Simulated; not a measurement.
Terminations of the (110) surface of bcc Nb, measured from the surface 'clean 1x1'. Atoms come from or go to: Au: fcc Au, Hf: hcp Hf, Ir: fcc Ir, Nb: bcc Nb, Pb: fcc Pb, Pd: fcc Pd, Ru: hcp Ru, Sc: hcp Sc, Sn: beta tin, Ti: hcp Ti, W: bcc W, Zr: hcp Zr. ΔE is the energy of forming the row's surface from that one (negative: more stable at these reservoirs); the vacuum level's shift is aligned on the shared bottom. No zero-point or thermal terms. These are constructed structures in small cells; real faces may alloy, dewet or reconstruct in larger ones, and not all known structures of the face are among them. Slabs of six planes, added layers not counted, Fermi-Dirac smearing of 0.1 eV. Bottom of the slabs: a bare face, its two planes held. Relaxed from the named starts with such symmetry as they have, on meshes of like density; energies extrapolated to zero smearing; no spin-orbit coupling, no U. Spin-polarised runs, if any, are marked in brackets, and their order is one that fits the cell; the others ran without spin. A dash marks a value that is undefined for that row (no clear gap, or no work function of a gapped slab) or was not read reliably on its mesh.

Method: PBE (plane waves to 420 eV, PAW).

| surface | atoms added per 1x1 | ΔE per 1x1 (eV) | shift of the vacuum level (eV) | work function (eV) |
|---|---|---|---|---|
| a pseudomorphic layer of Au in the host's stacking | +1 Au | [?] | -0.05 | 4.44 |
| a pseudomorphic layer of Sc in the host's stacking | +1 Sc | -0.08 | -0.49 | 4.00 |
| a pseudomorphic layer of W in the host's stacking | +1 W | 0.51 | 0.19 | 4.69 |
| a pseudomorphic layer of Hf in the host's stacking | +1 Hf | 0.09 | -0.06 | 4.44 |
| a cell of two sites (a+b, b-a) surface alloy, Pd on one Nb site of the top plane | -0.5 Nb, +0.5 Pd | [?] | -0.43 | 4.05 |
| a layer of Ti in place of the second plane | -1 Nb, +1 Ti | 0.06 | 0.18 | 4.67 |
| a layer of Sn in place of the second plane | -1 Nb, +1 Sn | 0.62 | 0.53 | 5.02 |
| a layer of Ir in place of the second plane | +1 Ir, -1 Nb | [?] | -0.08 | 4.42 |
| a layer of W in place of the second plane | -1 Nb, +1 W | 0.00 | -0.10 | 4.40 |
| p(2x2) layer of Pb, one a cell, on the site that continues the host's stacking | +0.25 Pb | -0.16 | -0.14 | 4.35 |
| a layer of Ru in place of the third plane | -1 Nb, +1 Ru | -0.24 | 0.08 | 4.54 |
| a layer of Zr in place of the second plane | -1 Nb, +1 Zr | [?] | 0.12 | 4.61 |

**Question.** What belongs in the gaps?

**Answer.** 
- a pseudomorphic layer of Au in the host's stacking, ΔE per 1x1 (eV): -0.77
- a cell of two sites (a+b, b-a) surface alloy, Pd on one Nb site of the top plane, ΔE per 1x1 (eV): -0.49
- a layer of Ir in place of the second plane, ΔE per 1x1 (eV): -0.34
- a layer of Zr in place of the second plane, ΔE per 1x1 (eV): 0.35
